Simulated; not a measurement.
# Rb3YF6 under a change: Y → Nb

Consider Rb3YF6 (space group Fm-3m, No. 225; a = 9.5378 Å; a cell from a computed database, its experimental status unchecked).

Now apply this change: Nb takes the place of Y on all its sites; the structure is relaxed again.

Method: PBEsol, PAW, cutoff 420 eV, spin-orbit coupling left out, earlier PAW set. Settings: 9×9×9 k-points, 0.05 eV Fermi–Dirac smearing, for the changed cell.

```yaml
density: 3.79 g/cm³ (base 3.52 g/cm³)
lattice_parameter_a: 9.332 Å (base 9.538 Å)
space_group: Fm-3m (No. 225) (base Fm-3m (No. 225))
shortest_interatomic_distance: 2.067 Å (base 2.151 Å)
band_gap: zero (base 5.83 eV)
magnetic_state: ferromagnetic (base not spin-polarised)
largest_site_moment: 0.97 μB (base 0.00 μB)
```

Final structure:

```xyz
10
Lattice="0.0000 4.6658 4.6658 4.6658 0.0000 4.6658 4.6658 4.6658 0.0000" Properties=species:S:1:pos:R:3 pbc="T T T"
Rb     6.9986     6.9986     6.9986
Rb     2.3329     2.3329     2.3329
Rb     4.6658     4.6658     4.6658
Nb     0.0000     0.0000     0.0000
F      2.0675     4.6658     4.6658
F      7.2640     4.6658     4.6658
F      4.6658     2.0675     4.6658
F      4.6658     7.2640     4.6658
F      4.6658     4.6658     2.0675
F      4.6658     4.6658     7.2640
```

The magnetic state is the one reached from the starting moments; the real material's order can differ, and small cells can't hold many antiferromagnetic ones. No phonon test of stability was made. For Rb3NbF6 in this form, whether it has been made was not checked. No Hubbard U is applied, and correlation can decide whether such a compound is a metal.
